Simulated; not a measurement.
Step 10 of a relaxation of a melt-quenched model of amorphous C54N6H8. It is a model cell: composition and starting density were chosen by hand, and all elements were melted together.

```
C27H4N3
1.0
    8.88741     0.00000     0.00000
    0.00000     8.88741     0.00000
    0.00000     0.00000     8.88741
C N H
54 6 8
Cartesian
  4.45392   8.33818   7.95155
  2.87179   5.68130   0.97619
  8.96540   6.08397   5.63997
  4.62201   6.81627   7.80714
  6.64683   5.07594   7.93430
  0.86658   4.31412   7.21113
  4.42772   2.76536  -0.06360
  0.93966   5.05759   5.98150
  3.58000   1.55099   4.41565
  3.38829   5.82247   7.49759
  0.06480   7.92573   4.25945
  8.59305   6.47540   2.01101
  0.95007   1.59100   3.92042
  0.80022   2.98381   7.35708
  3.45717   4.76187   3.14487
  4.03892   7.48181   2.20801
  7.05287   1.70167   6.19736
  0.70446   8.40067   3.02096
  8.09387   7.02746   6.22154
  1.63281   0.61753   3.26874
  0.88415   5.22133   8.32562
  4.08072   8.77422   2.80860
  2.31809   5.62870   8.48203
  6.60446   8.51825   6.90742
  0.66105   7.59129   1.91569
  5.83662   1.70534   7.08001
  8.22502   6.04079   3.30133
  8.36430   5.41397   8.77036
  6.02987   6.35640   7.69427
  3.52235   4.63762   1.63540
  5.40803   2.86138   7.68751
  3.39108   5.27893   6.09871
  5.68610   5.74532   3.22408
  3.67401   1.62690  -0.05873
  8.30212   8.27781   5.43452
  2.02709  -0.09199   0.08999
  6.98335   5.42382   3.73160
  3.38714   0.32040   8.52630
  2.26616   4.70731   3.90747
  2.22585   4.99718   5.28575
  5.34020   6.83535   2.43713
  4.57501   5.08979   3.89634
  7.46020   0.37502   6.06449
  8.03252   2.63983   5.72812
  3.07793   0.66210   3.37965
  0.55871   2.36167   6.07749
  5.51478   0.28374   7.42101
  1.50610   2.12904   5.10700
  4.59843   5.03136   5.34552
  5.82348   4.54119   5.82535
  6.91972   4.51998   4.86520
  6.98132   7.21893   7.08970
  1.82812   7.84816   1.02671
  2.91258   6.97927   1.54058
  6.02536   4.07152   7.19475
  7.91476   5.90468   0.98551
  7.96126   3.70603   4.98334
  2.86736   2.12142   5.34191
  0.26835   6.52187   4.31192
  4.49311   3.76783   0.93472
  0.75388   2.51727   8.35607
 -0.13371   1.63881   3.77799
  1.18803   0.53388  -0.22249
  6.18005   7.49117   2.17914
  5.08996   0.24136   3.05449
  5.34004   4.33011   0.77440
  4.66992   1.63381   4.50966
  1.33308   4.41367   3.42723
```

Calculation: PBE, scalar-relativistic without spin-orbit coupling (plane waves to 420 eV, PAW). Sampling: one k-point at (1/4, 1/4, 1/4); Fermi-Dirac width 0.05 eV; no spin polarisation.

Question: List the forces that the calculation returns.

Answer: 
```csv
atom,Fx,Fy,Fz
C1,0.10,0.03,0.07
C2,0.15,-0.13,0.18
C3,-0.03,0.03,-0.04
C4,-0.11,0.02,-0.06
C5,-0.07,-0.14,-0.07
C6,-0.07,-0.09,0.18
C7,0.05,0.01,-0.13
C8,0.09,0.04,-0.09
C9,-0.04,0.03,-0.02
C10,-0.03,-0.04,0.00
C11,0.02,0.00,-0.06
C12,-0.07,0.00,-0.16
C13,-0.21,0.25,0.11
C14,0.12,-0.03,0.51
C15,0.08,0.03,0.05
C16,0.07,-0.02,0.09
C17,0.07,-0.17,-0.02
C18,-0.03,-0.17,0.00
C19,-0.06,-0.02,0.03
C20,0.14,-0.08,-0.07
C21,-0.05,-0.06,-0.15
C22,0.03,0.07,-0.03
C23,0.06,0.06,-0.07
C24,0.06,0.08,-0.07
C25,-0.10,0.01,0.02
C26,0.06,-0.19,-0.01
C27,-0.17,0.02,0.05
C28,0.03,0.07,0.16
C29,0.06,0.02,-0.01
C30,-0.08,0.07,-0.04
C31,-0.05,0.15,0.02
C32,-0.09,-0.01,-0.05
C33,-0.21,-0.02,-0.03
C34,-0.02,-0.04,0.06
C35,-0.02,0.10,0.04
C36,-0.06,0.05,-0.04
C37,0.15,0.01,-0.02
C38,-0.06,-0.02,-0.04
C39,0.01,-0.02,-0.07
C40,0.04,0.04,0.15
C41,0.03,0.08,-0.06
C42,-0.09,-0.04,-0.07
C43,-0.15,0.05,0.15
C44,-0.07,0.08,-0.09
C45,0.11,-0.07,0.06
C46,0.24,-0.23,-0.32
C47,0.07,0.09,-0.06
C48,-0.31,-0.02,0.20
C49,-0.11,0.03,-0.01
C50,0.21,-0.04,0.08
C51,0.04,0.04,0.03
C52,0.09,0.08,-0.07
C53,-0.10,-0.02,0.13
C54,0.05,0.00,-0.12
N55,-0.10,-0.01,0.02
N56,0.30,0.00,0.11
N57,-0.09,0.03,0.04
N58,-0.08,-0.01,-0.06
N59,0.03,-0.02,-0.08
N60,0.02,-0.03,0.07
H61,0.02,0.17,-0.39
H62,0.25,0.01,0.07
H63,0.05,-0.02,0.01
H64,-0.05,-0.03,-0.01
H65,-0.09,-0.08,-0.02
H66,-0.03,0.02,0.01
H67,-0.02,-0.02,0.00
H68,0.05,0.02,0.03
```
(forces in eV/Å)
